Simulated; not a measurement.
Consider a periodic stack without vacuum, rock-salt YP (0 0 1) on zinc-blende GaAs (0 0 1) (film strained to the substrate, faces as cut): substrate slab As6Ga5, film P4Y4, surface cells [[1, 0], [1, 1]] and [[1, 0], [1, 1]], film strained by +1.3 and +1.3 %, faces As/As and PY/PY as cut (like faces can put a slab off its formula). Its start:

```
CELL_PARAMETERS angstrom
      4.06279     0.00000    -0.13549
      0.00000     4.06279    -0.14676
     -1.57709    -1.65348    27.22515
ATOMIC_POSITIONS crystal
  As 0.92939 0.46526 0.14303
  As 0.31931 0.93137 0.03671
  As 0.05537 0.57082 0.35527
  As 0.49597 0.01642 0.24829
  As 0.20921 0.82900 0.57171
  As 0.61204 0.17951 0.46329
  Ga 0.96731 0.99741 0.19604
  Ga 0.40326 0.46951 0.09165
  Ga 0.07629 0.10403 0.40911
  Ga 0.52196 0.55163 0.30156
  Ga 0.65965 0.71246 0.51635
  P  0.14026 0.48566 0.75134
  P  0.55230 0.89087 0.65129
  P  0.27794 0.62259 0.95571
  P  0.71568 0.06687 0.85700
  Y  0.64136 0.98691 0.75234
  Y  0.05520 0.38640 0.64702
  Y  0.77978 0.12724 0.96132
  Y  0.21518 0.56682 0.85567
```

The start was prepared with a machine-learned potential, and the result is one local minimum, with the in-plane cell held and forces under 0.04 eV/Å; the film can end far from its bulk form.

Method: PBE (plane waves to 420 eV, PAW). Scalar-relativistic, without spin–orbit coupling; the runs are not spin-polarised; PBE gaps are too small against experiment. Its k-point mesh 8×8×1, Fermi–Dirac width 0.05 eV.

**Question.** Predict the relaxed interface.

**Answer.** 
```
Item                                                                                                                                                                                  Value
-------------------------------------------------------------------------------  ----------------------------------------------------------------------------------------------------------
interface area                                                                                                                                                                      16.5 Å²
period                                                                                                                                                                              26.93 Å
gaps between the outermost planes at the two interfaces                                                                                                                     2.10 and 2.10 Å
As–Y contacts across the interfaces within 1.22 times the sum of covalent radii                                                                                              4, mean 3.13 Å
As–P contacts across the interfaces within 1.22 times the sum of covalent radii                                                                                              2, mean 2.37 Å
estimate of the barrier                                                          withheld, since the Fermi level falls at or inside a band of the host, which a slab this thin can't settle
```
